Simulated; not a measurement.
Input and output of a self-consistent single point for CoH (Fm-3m, 2 atoms in the cell) (unnamed code).

Level of theory: LDA (PW92), default PAW files made with PBE (plane waves; the unnamed code).

```yaml
crystal:
  lattice:
    - [0.00000, 1.84296, 1.84296]
    - [1.84296, 0.00000, 1.84296]
    - [1.84296, 1.84296, 0.00000]
  atoms:
    - { symbol: Co, position: [0.00000, 0.00000, 0.00000], spin: 3.0 }
    - { symbol: H, position: [0.50000, 0.50000, 0.50000] }
```
(The spins are starting values, not results.)

Reference input (self-consistent single point, DFT, PBEsol, plane waves, default PAW files made with PBE): kpoints.mp_grid.grid = 15 15 15; hamiltonian.xc = pbesol; hamiltonian.pseudopotentials = {kind: paw} (the program's default PAW files); magnetization.spin_polarized = true; scf.occupations.method = gaussian; scf.occupations.width = 0.2 eV. This run's input differs from it in these lines:

Unnamed-code input:
```diff
@@ -11,3 +11,3 @@
 hamiltonian:
-  xc: pbesol
+  xc: lda
   pseudopotentials: { kind: paw }
```

The program printed (abridged):

```
SCF iter   1: F=—  HF=-5078.049568 eV  |F-HF|=—  |Δ(HF+E_count)|=         —  Δρ=2.37e-1 (↑2.37e-1 ↓1.02e-1)  dr2=1.75e0  dr2_m=3.17e0  M=1.459 μB ∫|m|=1.543 μB  β_m=0.30  ethr=3.10e-3  ⟨swp⟩=4.1  Hψ=15827  notcnv=0
Mixer restart at iter 1: flushing history
all-band conjugate gradients solve this SCF's bands
preconditioner: auto → none
   [... lines left out ...]
SCF iter   8: F=—  HF=-5078.545321 eV  |F-HF|=—  |Δ(HF+E_count)|=   5.31e-8  Δρ=6.57e-6 (↑6.57e-6 ↓3.22e-6)  dr2=1.66e-9  dr2_m=7.81e-10  M=1.109 μB ∫|m|=1.203 μB  β_m=0.96  ethr=2.40e-10  ⟨swp⟩=2.3  Hψ=5651  notcnv=0  defer=157
SCF iter   9: F=-5078.545321 eV  HF=-5078.545321 eV  |F-HF|=1.25e-10  |Δ(HF+E_count)|=  7.00e-11  Δρ=1.46e-6 (↑1.46e-6 ↓1.11e-6)  dr2=1.83e-10  dr2_m=5.23e-12  M=1.109 μB ∫|m|=1.203 μB  ethr=9.24e-12  ⟨swp⟩=4.8  Hψ=13655  notcnv=0
SCF 1 converged in 9 iterations: F = -5078.545321 eV  dr2 = 1.83e-10
Magnetization: 1.1090 μB (9.5545 up, 8.4455 down)
Absolute magnetization: 1.2033 μB (∫|ρ↑−ρ↓|, with the PAW one-centre terms)
Spin contamination: 0.0093 ħ² per cell (⟨S²⟩ above its minimum at these occupations)
Per-site moments (μB) at R_I (Å): [(1.0826169230406977, 0.760221), (-0.0183321353206558, 0.760221)]
Free energy (F): -5078.545321 eV
Internal energy: -5078.518988 eV  (E = F + TS)
E sigma→0 (E₀):  -5078.532155 eV
Entropy (-TS):   -0.026333 eV (-13.166 meV/atom)
Fermi energy:    17.374506 eV
--- Forces (eV/Å), atoms counted from 1 ---
  atom   1  Co    -0.00000000     0.00000000     0.00000000
  atom   2  H      0.00000000    -0.00000000     0.00000000
--- Stress (GPa, compression-positive) ---
      -13.423058      -0.000000       0.000000
       -0.000000     -13.423058      -0.000000
        0.000000      -0.000000     -13.423058
  P = ⅓ Tr σ = -13.4231 GPa (-134.231 kbar)
  The stress holds the Pulay correction. Without it, at fixed plane waves, as pw.x and ABINIT print it: P = -13.7958 GPa
```

The run converged in 9 iterations. Against the reference run the pressure goes from -6.31 to -13.42 GPa and the size of the net moment goes from 0.58 to 0.55 μB/atom.

The starting cell comes from a database of computed structures (which also holds hypothetical and non-ambient phases and stackings), without a prior relaxation at this level. With one magnetic atom in the cell only a parallel order is possible. With a pressure of about -13 GPa the cell is away from its equilibrium volume at this level. The unnamed code's pressure includes its estimate of the finite-basis (Pulay) stress.
